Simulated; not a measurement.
Results of PBE0 (PAW) for antifluorite Li₂Te.

Run with plane-wave cutoff 460 eV, 8×8×8 k mesh, Fermi–Dirac smearing 0.01 eV, scalar-relativistic PAW data made under PBE.

Computed points:

```json
[
 {"V (Å³/atom)": "21.554", "E − E_lowest (meV/atom)": "5.31"},
 {"V (Å³/atom)": "22.122", "E − E_lowest (meV/atom)": "1.28"},
 {"V (Å³/atom)": "22.414", "E − E_lowest (meV/atom)": "0.30"},
 {"V (Å³/atom)": "22.689", "E − E_lowest (meV/atom)": "0.00"},
 {"V (Å³/atom)": "23.256", "E − E_lowest (meV/atom)": "1.16"},
 {"V (Å³/atom)": "23.823", "E − E_lowest (meV/atom)": "4.47"}
]
```

What bulk modulus B0 and pressure derivative B′ does a third-order Birch–Murnaghan fit give?

V0 = 22.691 Å³/atom, B0 = 27.5 GPa, B′ = 3.9 (fit to the energies at full precision).

Measured, for comparison: equilibrium volume per atom 23.06 Å³/atom (temperature not stated, no zero-point or thermal correction; as tabulated in Syrotyuk et al. (2015), arXiv:1510.06546). Computed (rounded) less measured: equilibrium volume per atom -1.6 %. A static lattice is as a rule a little smaller and stiffer than an uncorrected measurement, which narrows the difference in the equilibrium volume per atom and would widen misses of the other sign.

Spin–orbit coupling is not included.

Static lattice: no zero-point or thermal effects.

It cost about 16 core-minutes (a rough figure) of CPU time.

The program is an electronic-structure code.
